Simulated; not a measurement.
H interstitial in MoP (P-6m2)

These are PBE, PAW (plane waves to 420 eV) values and carry that method's errors. Cell and caveats: 72-site cell; 4×3×4 shifted k-points; start: void with 3P nearest; the relaxation kept the symmetry of the starting site; relaxed from one start, so a lower configuration may exist; flagged in the runs: a host that isn't quite at rest in this cell.

Neighbours after relaxation, in Å: of the H atom: Mo 1.88, Mo 1.88, Mo 1.88.

The name describes the start; the neighbours show where the atoms ended.

```csv
charge,moment (μB),largest move off a lattice site (Å)
0,not spin-polarised,0.04
```

Flagged in the runs: a host that isn't quite at rest in this cell.
